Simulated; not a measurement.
## Formation energy of the neutral Ti_i in TiS2 (CdI2 type, P-3m1): levels of theory

This concerns the formation energy of the neutral Ti_i in TiS2 (CdI2 type, P-3m1). Reaction: Ti (hcp) + 16 TiS2 (CdI2 type) → cell A.

A: a supercell of 48 sites of TiS2 (CdI2 type, P-3m1) with Ti off the lattice sites (6 S at 2.39 Å and 2 Ti at 2.76 Å); partly filled levels (a metallic host or states in the gap) with PBE; spin state with PBE: run without spin.

The program with PAW potentials; structures come from PBE+D3(BJ) relaxations, nuclei static, no net charge. The program runs with its default PAW set. Other levels take these structures. The lattices are those relaxed with PBE+D3(BJ), so at other levels the solids can be strained, which adds to the spread. Larger cells are relaxed from a start prepared with the learned potential CHGNet, on a coarser mesh till forces fall under 0.03 eV/Å, which some starts already meet. Cell A is only one TiS2 layer thick, so the interstitial repeats every 5.52 Å along c and the value isn't that of an isolated defect. Mesh and cell size may move defect energies by 0.1 eV or more. The value holds for the reservoirs listed; other chemical potentials shift it. Cell A has symmetry P-3m1 within 0.02 Å and got no random move, so less symmetric positions, which may lie lower, weren't tried.

```
Level       value (eV)
----------  ----------
PBE+D3(BJ)  (withheld)
LDA              -3.74
PBEsol      (withheld)
RPBE             -2.76
```

Fill in the missing entries.


- PBE+D3(BJ), value (eV): -3.43
- PBEsol, value (eV): -3.47

The levels shown span 0.98 eV, from LDA (-3.74) to RPBE (-2.76).
